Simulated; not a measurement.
For Ge (I4₁/amd, No. 141, 2 atoms in the cell; start mp-78; high-pressure phase), PBE (plane waves, PAW) gives:

```
Property                    Value
-------------------  ------------
lattice parameter a       5.201 Å
lattice parameter c       2.854 Å
cohesive energy      3.50 eV/atom
```

Problem. What does r²SCAN (PAW) give for the same quantities?

Solution. 
- lattice constant a: 5.133 Å (falls by 1.3 %)
- lattice parameter c: 2.833 Å (shrinks by 0.7 %)
- cohesive energy: 3.52 eV/atom (stays essentially unchanged)

Changes are worked out from the printed values.

Unless a cell is named, each level is at its own relaxed cell (PBE 19.30, r²SCAN 18.66 Å³/atom).

Caveats: the relaxation could not lower the start's symmetry, so the cell can be a saddle point above a distorted one (PBE, r²SCAN). The program's density-functional and Hartree–Fock values are scalar-relativistic unless marked +SOC, with PAW data made under PBE.

A start named mp-… is a Materials Project structure, which need not be a measured phase.
